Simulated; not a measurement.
**HfO2: response to strain**

The reference is HfO2 in the fluorite structure (space group Fm-3m, No. 225; a = 5.098 Å). Axes: x, y, z lie along the cube axes.

Strains are applied to the cell and any free atomic positions relax.

Calculations: PBE, PAW, 420 eV (spin-orbit coupling left out).

Notes on the quantities. pressure: mean of the normal stresses, compression positive.

```csv
change,gap character,band gap,electron mass,pressure
base,–,3.75 eV,"1.2 mₑ along k, 0.74 mₑ across (at X)",0.00 GPa
uniaxial strain ε_zz = −3.00 %,"indirect, M → Γ",3.52 eV,"1.7 mₑ along z, 0.56 mₑ across (at Γ)",8.03 GPa
uniaxial strain ε_zz = −2.50 %,"indirect, M → Γ",3.58 eV,"1.7 mₑ along z, 0.58 mₑ across (at Γ)",6.60 GPa
uniaxial strain ε_zz = −2.00 %,"indirect, M → X",…,…,…
uniaxial strain ε_zz = −0.50 %,direct at M,3.72 eV,"1.2 mₑ along k, 0.74 mₑ across (at X)",1.25 GPa
uniaxial strain ε_zz = +0.50 %,direct at X,3.71 eV,"1.2 mₑ along k, 0.75 mₑ across (at X)",-1.21 GPa
uniaxial strain ε_zz = +1.00 %,direct at X,3.68 eV,"1.2 mₑ along k, 0.75 mₑ across (at X)",-2.39 GPa
uniaxial strain ε_zz = +1.50 %,direct at X,3.65 eV,"1.2 mₑ along k, 0.76 mₑ across (at X)",-3.53 GPa
uniaxial strain ε_zz = +2.00 %,direct at X,3.61 eV,"0.46 mₑ along z, 1.2 mₑ across (at Γ)",-4.65 GPa
uniaxial strain ε_zz = +3.00 %,"indirect, X → Γ",3.48 eV,"0.43 mₑ along z, 1.2 mₑ across (at Γ)",-6.79 GPa
```

**Question.** Complete the table.

**Answer.** 
- uniaxial strain ε_zz = −2.00 %, band gap: 3.63 eV
- uniaxial strain ε_zz = −2.00 %, electron mass: 1.2 mₑ along k, 0.72 mₑ across (at X)
- uniaxial strain ε_zz = −2.00 %, pressure: 5.20 GPa

Spin-orbit coupling, missing from the scalar runs, can matter with Hf. Masses are band curvatures over ±0.01 Å⁻¹ around the edge. Along k means along the line from Γ to the band edge. No phonon test of stability was made. This is not the structure that HfO2 has at room temperature and ambient pressure. k-point labels follow each cell's own Brillouin zone.
